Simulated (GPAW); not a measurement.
A self-consistent single point of InAgTe2 (I-42d, 8 atoms in the cell) with GPAW.

Computed with PBE, GPAW PAW datasets PBE (gpaw-data 1.0.1) (plane waves; GPAW 25.7.0).

```
InAgTe2
1.0
   -3.22256     3.22256     6.37374
    3.22256    -3.22256     6.37374
    3.22256     3.22256    -6.37374
In Ag Te
2 2 4
Direct
  0.50000   0.50000   0.00000
  0.25000   0.75000   0.50000
  0.00000   0.00000   0.00000
  0.75000   0.25000   0.50000
  0.37500   0.37135   0.49635
  0.62865   0.12500   0.00365
  0.87500   0.87865   0.50365
  0.12135   0.62500   0.99635
```

Reference input (self-consistent single point, DFT PBE, plane waves, GPAW PAW datasets PBE (gpaw-data 1.0.1)): mode = pw; ecut = 600 eV; xc = PBE; kpts = 5 5 5; mesh shift (steps) = 0 0 0; occupations.name = methfessel-paxton; occupations.width = 0.136 eV; occupations.order = 1; nbands = -4; convergence.bands = -2; symmetry.symmorphic = false; symmetry.tolerance = 0.0005. This run's input differs from it in these lines:

```diff
@@ -20,6 +20,5 @@
             xc='PBE',
-            kpts=(5, 5, 5),
+            kpts={'size': (10, 10, 10), 'gamma': True},
             occupations={'name': 'methfessel-paxton', 'width': 0.136, 'order': 1},
-            nbands=-4,
-            convergence={'bands': -2},
+            nbands=-12,
             symmetry={'symmorphic': False, 'tolerance': 0.0005},
```

The program printed (abridged):

```
     iter     time        total  log10-change:
                         energy   eigst   dens
iter:   1 --:--:--   -26.945403
iter:   2 --:--:--   -26.847908   -1.53  -1.38
iter:   3 --:--:--   -26.505882   -1.45  -1.40
iter:   4 --:--:--   -26.535284   -2.63  -1.71
iter:   5 --:--:--   -26.655115   -1.59  -1.78
iter:   6 --:--:--   -26.415580   -2.43  -2.16
iter:   7 --:--:--   -26.396320   -2.91  -2.43
iter:   8 --:--:--   -26.394948c  -4.14  -2.72
iter:   9 --:--:--   -26.394642c  -5.18  -2.90
iter:  10 --:--:--   -26.394664c  -5.00  -3.05
iter:  11 --:--:--   -26.394639c  -5.81  -3.42
iter:  12 --:--:--   -26.394654c  -6.59  -3.51
iter:  13 --:--:--   -26.394602c  -6.04  -3.57
iter:  14 --:--:--   -26.394601c  -6.83  -3.60
iter:  15 --:--:--   -26.394599c  -6.56  -3.63
iter:  16 --:--:--   -26.394601c  -6.79  -3.98
iter:  17 --:--:--   -26.394604c  -7.21  -3.98
iter:  18 --:--:--   -26.394603c  -7.72c -4.22c
Converged after 18 iterations.

Dipole moment: (0.959059, -0.959059, 0.000006) |e|*Ang

Energy contributions relative to reference atoms: (reference = -1348309.225763)

Kinetic:        +68.617488
Potential:      -67.294077
External:        +0.000000
XC:             -28.913798
Entropy (-ST):   +0.001518
Local:           +1.194772
SIC:             +0.000000
--------------------------
Free energy:    -26.394097
Extrapolated:   -26.394603

Showing only first 2 kpts
 Kpt  Band  Eigenvalues  Occupancy
  0    40      4.27904    1.71923
  0    41      4.35842    0.82758
  0    42      4.57429   -0.03800
  0    43      6.34670   -0.00000

  1    40      4.20685    2.05267
  1    41      4.25201    1.90538
  1    42      5.18848   -0.00000
  1    43      6.38666   -0.00000

Fermi level: 4.34449

No gap
   [... lines left out ...]
  2 Ag    0.00000    0.00000    0.00000
  3 Ag    0.00000    0.00000    0.00000
  4 Te   -0.15662    0.00000    0.00000
  5 Te    0.00000    0.15662    0.00000
  6 Te    0.15662    0.00000    0.00000
  7 Te   -0.00000   -0.15662    0.00000

Stress tensor:
    -0.013802    -0.000000    -0.000000
    -0.000000    -0.013802     0.000000
    -0.000000     0.000000    -0.013362
Stress (GPa, Voigt): [-2.2112 -2.2112 -2.1409  0.     -0.     -0.    ]
```

The run converged in 18 iterations. GPAW prints stress with tension positive. Against the reference run the free energy hardly moves (within 1 meV/atom), the pressure moves little (2.18 to 2.19 GPa) and the largest force goes from 0.148 to 0.157 eV/Å.

The starting cell comes from a database of computed structures (which also holds hypothetical and non-ambient phases and stackings), without a prior relaxation at this level. Its lattice was rescaled by a random factor within 2.5 % of one. The run gives no clean gap (levels at the Fermi energy touch, overlap or are partly filled at this smearing), which alone does not show that the compound is a metal.

Cost on one core of a shared machine: roughly 20 min.
